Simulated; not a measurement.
An input for TiSe2 on TiSe2 (TiSe2 octahedral (1T); facing atoms over hollows or bridges):

Input:
```yaml
crystal:
  lattice:
    - [3.482973049, 0.0, 0.0]
    - [-1.741486525, 3.016343143, 0.0]
    - [0.0, 0.0, 27.3]
  atoms:
    - { symbol: Se, position: [0.6666667, 0.3333333, 0.3296703] }
    - { symbol: Ti, position: [0.0, 0.0, 0.3864469] }
    - { symbol: Se, position: [0.3333333, 0.6666667, 0.4432234] }
    - { symbol: Se, position: [0.0, 0.0, 0.5567766] }
    - { symbol: Ti, position: [0.3333333, 0.6666667, 0.6135531] }
    - { symbol: Se, position: [0.6666667, 0.3333333, 0.6703297] }
  symmetry: { detect: true }
basis:
  ecutwfc: 420
  ecutrho_ratio: 4
  xc_grid: 2
kpoints:
  mp_grid: { grid: [15, 15, 1] }
hamiltonian:
  xc: pbe
  dispersion: none
  pseudopotentials: { kind: paw }
scf:
  n_extra_bands: 19
  occupations: { method: fermi_dirac, width: 0.05 }
output:
  forces: true
  eigenstates:
    kpoints:
      - [0.0, 0.0, 0]
      - [0.333333, 0.333333, 0]
      - [-0.5, 0.0, 0]
      - [0.166667, 0.166667, 0]
    e_range: [-3, 3.5]
    localisation: true
efield:
  axis: 3
  dipole_correction: true
relax:
  f_tol: 0.012
  max_steps: 80
```

These are PBE (plane waves to 420 eV, PAW) values and carry that method's errors. Scalar-relativistic, without spin–orbit coupling; the runs are not spin-polarised. Its k-point mesh 15×15×1, Fermi–Dirac width 0.05 eV. A dipole correction is on.

### Question
What does the end of the output print (band table and long remarks left out, numbers rounded to eight decimals)?

### Answer
```
SCF converged after 6 iterations
Free energy (F): -26882.367414 eV
Harris-Foulkes:  -26882.367414 eV  (|F-HF|=4.28e-8)
Internal energy: -26882.353278 eV  (E = F + TS)
E sigma→0 (E₀):  -26882.360346 eV
Entropy (-TS):   -0.014136 eV (-2.356 meV/atom)
Fermi energy:    1.459695 eV
Dipole field:    D = 0.000000 V/Å  (p = 0.000000 e·Å, saw-weighted, corrected)
Work function:   Φ+ = 5.2905 eV   Φ− = 5.2905 eV
Levels:          The Fermi level and band energies are counted from a zero that moves with the ramp; work functions are not
--- Per-component energies (eV) ---
  E_band       = -2558.914463
  E_kinetic    = 1018.688574
  E_local      = -93723.076309  (includes V_loc(G=0)·N_el)
  E_nonlocal   = -2370.258685
  E_hartree    = 46308.207310
  E_xc         = -613.693199
  E_vxc        = -639.035088  (∫ρ·V_xc dr)
  E_paw        = -9737.838630  (= ΣΔE_a)
  E_vpaw       = 538.360980  (= ΣTr[D̂ρ^β])
  E_aug_tail   = -0.002165  (compensation charges beyond the density's cutoff)
  E_efield     = 0.000000  (sawtooth field / dipole correction)
  E_vefield    = 0.000000  (∫n·V_field dr)
  E_ewald      = 32235.619827
  E_smearing   = -0.014136  (= −TS)
  E_closure    = 0.000000  (closes the sum)
  Σ components = -26882.367414   (vs F -26882.367414, Δ=0.00e0)
--- Forces (eV/Å), atoms counted from 1 ---
  atom   1  Se    0.00000000     0.00000000    -0.00118414
  atom   2  Ti    0.00000000     0.00000000     0.00226180
  atom   3  Se    0.00000000     0.00000000    -0.00120152
  atom   4  Se     0.00000000     0.00000000     0.00120151
  atom   5  Ti     0.00000000     0.00000000    -0.00226181
  atom   6  Se    0.00000000    0.00000000     0.00118407
  max |Σ_I F_I| component: 8.73e-8 eV/Å
--- Relaxed structure (9 steps of the walk, 9 accepted, 0 SCFs on fresh bases) ---
  F+E_penalty+E_count = -26882.36741391 eV   max|allowed force component| = 2.262e-3 eV/Å
  atoms:
    - { symbol: Se, position: [0.66666667, 0.33333333, 0.31175522] }
    - { symbol: Ti, position: [0.0, 0.0, 0.36941445] }
    - { symbol: Se, position: [0.33333333, 0.66666667, 0.42704091] }
    - { symbol: Se, position: [0.0, 0.0, 0.57295909] }
    - { symbol: Ti, position: [0.33333333, 0.66666667, 0.63058555] }
    - { symbol: Se, position: [0.66666667, 0.33333333, 0.68824478] }
```

Cost: roughly 4 core-minutes.
